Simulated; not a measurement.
We consider PbI2 (P6₃mc, No. 186), described by PBE-D3(BJ) (plane waves, PAW).

Numerical settings: plane-wave cutoff 520 eV, scalar-relativistic PAW data made under PBE.

Computed at the level's own relaxed cell.

Problem. What does this level give for the lattice constant a and lattice parameter c?

Solution. 
* **lattice constant a**: 4.556 Å
* **lattice parameter c**: 14.012 Å

Spin–orbit coupling is not included; it can shift volumes and moduli of such heavy elements.

The computed numbers hold no vibrational or temperature effects.

It cost roughly 6 core-minutes of CPU time.

The program is a quantum-chemistry and plane-wave code.
